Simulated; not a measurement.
**Response to strain in BN**

Consider BN in the h-BN type structure (space group P6_3/mmc, No. 194; a = 2.506 Å, c = 6.614 Å; layered, stacked along the Cartesian z axis). Axes: x lies along a and z along c of the hexagonal cell.

Strains are applied to the cell and any free atomic positions relax; under biaxial strain the out-of-plane vector relaxes too.

Method: PBE-D3(BJ)/PAW, no spin-orbit coupling.

```tsv
case	band gap	shortest interatomic distance
base	4.24 eV	1.447 Å
biaxial strain +0.69 %, plane normal [001], relaxed out of plane	4.20 eV	1.457 Å
biaxial strain +1.13 %, plane normal [001], relaxed out of plane	4.18 eV	1.463 Å
biaxial strain +1.16 %, plane normal [001], relaxed out of plane	4.18 eV	1.464 Å
uniaxial strain ε_yy = −1.39 %	4.24 eV	1.432 Å
tensor shear ε_yz = +1.59 %	4.22 eV	1.447 Å
tensor shear ε_xy = +3.00 %	?	?
```

### Question
Complete the table.

### Answer

- tensor shear ε_xy = +3.00 %, band gap: 4.00 eV
- tensor shear ε_xy = +3.00 %, shortest interatomic distance: 1.426 Å

Stability against distortions was not tested.
